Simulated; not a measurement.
Start of a relaxation of (BeTe)16/(ZnSe)2 zinc blende (110) superlattice on ZnSe:

```
CELL_PARAMETERS angstrom
      4.05397     0.00000     0.00000
      0.00000     5.73216     0.00000
      0.00000     0.00000    35.71729
ATOMIC_POSITIONS crystal
  Be 0.00000 0.00000 0.00000
  Te 0.50000 0.25000 0.00000
  Be 0.50000 0.50000 0.05541
  Te 0.00000 0.75000 0.05541
  Be 0.00000 0.00000 0.11081
  Te 0.50000 0.25000 0.11081
  Be 0.50000 0.50000 0.16622
  Te 0.00000 0.75000 0.16622
  Be 0.00000 0.00000 0.22162
  Te 0.50000 0.25000 0.22162
  Be 0.50000 0.50000 0.27703
  Te 0.00000 0.75000 0.27703
  Be 0.00000 0.00000 0.33244
  Te 0.50000 0.25000 0.33244
  Be 0.50000 0.50000 0.38784
  Te 0.00000 0.75000 0.38784
  Be 0.00000 0.00000 0.44325
  Te 0.50000 0.25000 0.44325
  Be 0.50000 0.50000 0.49866
  Te 0.00000 0.75000 0.49866
  Be 0.00000 0.00000 0.55406
  Te 0.50000 0.25000 0.55406
  Be 0.50000 0.50000 0.60947
  Te 0.00000 0.75000 0.60947
  Be 0.00000 0.00000 0.66487
  Te 0.50000 0.25000 0.66487
  Be 0.50000 0.50000 0.72028
  Te 0.00000 0.75000 0.72028
  Be 0.00000 0.00000 0.77569
  Te 0.50000 0.25000 0.77569
  Be 0.50000 0.50000 0.83109
  Te 0.00000 0.75000 0.83109
  Zn 0.00000 0.00000 0.88717
  Se 0.50000 0.25000 0.88717
  Zn 0.50000 0.50000 0.94392
  Se 0.00000 0.75000 0.94392
```

Computed with PBE (plane waves to 420 eV, PAW). Spin–orbit coupling is left out. Its k-point mesh 6×4×1, Fermi–Dirac width 0.01 eV.

Held fixed: cell quantities a, b, angles; free forces relaxed under 0.02 eV/Å.

Question: What does it relax into, and how much energy is released?

Answer: The energy falls by 0.502 eV, and the end has space group Pmn2_1, which the start had and the run cannot lower.

```
CELL_PARAMETERS angstrom
      4.05397     0.00000     0.00000
      0.00000     5.73216     0.00000
      0.00000     0.00000    35.86923
ATOMIC_POSITIONS crystal
  Be 0.00000 0.99719 0.99817
  Te 0.50000 0.24342 0.00022
  Be 0.50000 0.49707 0.05512
  Te 0.00000 0.74441 0.05421
  Be 0.00000 0.99618 0.10991
  Te 0.50000 0.24429 0.11040
  Be 0.50000 0.49616 0.16581
  Te 0.00000 0.74425 0.16556
  Be 0.00000 0.99606 0.22113
  Te 0.50000 0.24419 0.22127
  Be 0.50000 0.49615 0.27677
  Te 0.00000 0.74427 0.27669
  Be 0.00000 0.99619 0.33223
  Te 0.50000 0.24431 0.33228
  Be 0.50000 0.49626 0.38780
  Te 0.00000 0.74437 0.38777
  Be 0.00000 0.99626 0.44329
  Te 0.50000 0.24437 0.44333
  Be 0.50000 0.49619 0.49886
  Te 0.00000 0.74431 0.49881
  Be 0.00000 0.99615 0.55432
  Te 0.50000 0.24427 0.55440
  Be 0.50000 0.49606 0.60996
  Te 0.00000 0.74419 0.60982
  Be 0.00000 0.99616 0.66528
  Te 0.50000 0.24425 0.66553
  Be 0.50000 0.49618 0.72118
  Te 0.00000 0.74429 0.72069
  Be 0.00000 0.99707 0.77597
  Te 0.50000 0.24441 0.77689
  Be 0.50000 0.49719 0.83292
  Te 0.00000 0.74342 0.83088
  Zn 0.00000 0.03608 0.88834
  Se 0.50000 0.28914 0.88556
  Zn 0.50000 0.53608 0.94275
  Se 0.00000 0.78914 0.94554
```
